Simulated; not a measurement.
Here is the system:

```xyz
5
Lattice="4.1145 0.0000 0.0000 0.0000 4.1145 0.0000 0.0000 0.0000 4.1145" Properties=species:S:1:pos:R:3 pbc="T T T"
K      0.0000     0.0000     0.0000
Ta     2.0573     2.0573     2.0573
O      0.0000     2.0573     2.0573
O      2.0573     2.0573     0.0000
O      2.0573     0.0000     2.0573
```

No spin polarisation.

Method: PBE (PAW, without spin-orbit coupling), earlier PAW set. Settings: 8×8×8 k-points, 0.05 eV Fermi–Dirac smearing.

Task: Predict the pressure, space group, gap character and width of the top valence band.

Result: Pressure: -10.92 GPa
Space group: Pm-3m (No. 221)
Gap character: indirect, R → Γ
Width of the top valence band: 1.02 eV

Spin-orbit coupling, missing from the scalar runs, can matter with Ta. The cells carry an imposed strain or load. Whether these cells are dynamically stable was not tested. The cell was made from KTaO₃ in the cubic perovskite structure (space group Pm-3m, No. 221) by this change: isotropic strain +2.27 %.
